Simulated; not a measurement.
Rock-salt NbN (cubic form, which distorts at low temperature), treated with r²SCAN (plane waves, PAW).

Run with plane-wave cutoff 560 eV, 22×22×22 k mesh, Fermi–Dirac smearing 0.05 eV, no spin polarisation, scalar-relativistic PAW data made under PBE.

Pressure at four volumes; x = ln(V/10.730 Å³). One pressure is withheld.

| V (Å³/atom) | x | P (GPa) |
|---|---|---|
| 10.086 | -0.0619 | ? |
| 10.301 | -0.0408 | 14.42 |
| 10.730 | 0.0000 | 0.01 |
| 11.374 | 0.0583 | -16.56 |

Task: Pass a parabola P(x) through the three rows shown, estimate the bulk modulus and its pressure derivative near zero pressure, and predict the withheld pressure.

Result: Slopes between the rows: (0.01 − (14.42))/(0.0000 − (-0.0408)) = -353.19 and (-16.56 − (0.01))/(0.0583 − (0.0000)) = -284.22 GPa. Their difference over the span 0.0991 is c = 68.97/0.0991 = 696.0 GPa, so P(x) = 14.42 + (-353.19)(x − (-0.0408)) + 696.0 (x − (-0.0408))(x − (0.0000)). At the middle row B = −dP/dx = −[-353.19 + 696.0 × 0.0408] = 324.8 GPa, and B′ = dB/dP = 2c/B = 4.3. At x = -0.0619 the parabola gives 22.78 GPa; the run gives 22.88 GPa. The Birch–Murnaghan fit to the energies at all volumes has B0 = 323 GPa and B′ = 4.4.

Measured, for comparison: bulk modulus 292 GPa (temperature not stated, no zero-point or thermal correction, from elastic constants; as tabulated in arXiv:1102.4063). Computed less measured: bulk modulus +11 %.

Note: symmetry holds this phase in the static calculation, where it need not be a minimum.

The program is a first-principles code.
